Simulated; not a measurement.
## NaI, pressure series

Base system: NaI in the rock salt structure (space group Fm-3m, No. 225; a = 6.529 Å).

Cell and atoms are relaxed at each pressure.

Levels (PAW): PBE (420 eV, scalar-relativistic without spin-orbit coupling); r2SCAN (500 eV, without spin-orbit coupling).

The base cell above is that of PBE; each level relaxes its own structures.

```tsv
case	shift of the gap caused by the change, PBE	shift of the gap caused by the change, r2SCAN
pressure −2 GPa	-0.47 eV	-0.47 eV
pressure −1 GPa	-0.19 eV	-0.20 eV
pressure 3 GPa	+0.41 eV	+0.45 eV
pressure 7 GPa	+0.82 eV	+0.89 eV
pressure 15 GPa	+0.98 eV	+0.61 eV
pressure 30 GPa	+0.30 eV	-0.06 eV
pressure 50 GPa	-0.42 eV	-0.77 eV
pressure 75 GPa	-1.16 eV	-1.51 eV
pressure 100 GPa	-1.80 eV	-2.15 eV
```

The two levels differ by at most about 0.38 eV. They disagree on the order of pressure 15 GPa and pressure 7 GPa and of 1 more pair.

Spin-orbit coupling, missing from the scalar runs, can matter with I. Load acts through the strain it causes; cell and atoms are relaxed under it. Stability against distortions was not tested. No other phases were tried under pressure.
